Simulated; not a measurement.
Data:

```
TlBr
1.0
    3.99142     0.00000     0.00000
    0.00000     3.99142     0.00000
    0.00000     0.00000     3.99142
Tl Br
1 1
Direct
  0.00000   0.00000   0.00000
  0.50000   0.50000   0.50000
```

All values below come from r2SCAN+D4 with spin-orbit coupling, rigid bands (plane waves, PAW). Geometry: cell and atoms relaxed with r2SCAN+d4.

Q: Predict the electron conductivity mass (n e² τ/σ) at 300 K, by direction if it differs.

A: 0.33 mₑ.

Q: What conductivity effective mass do dilute holes have at 300 K?

A: 0.46 mₑ.

Q: And the band gap?

A: 1.62 eV at this level; semilocal functionals usually fall short of the measured gap.

Rigid bands, one relaxation time for all states, no polarons. Geometry: cell and atoms relaxed with r2SCAN+D4.
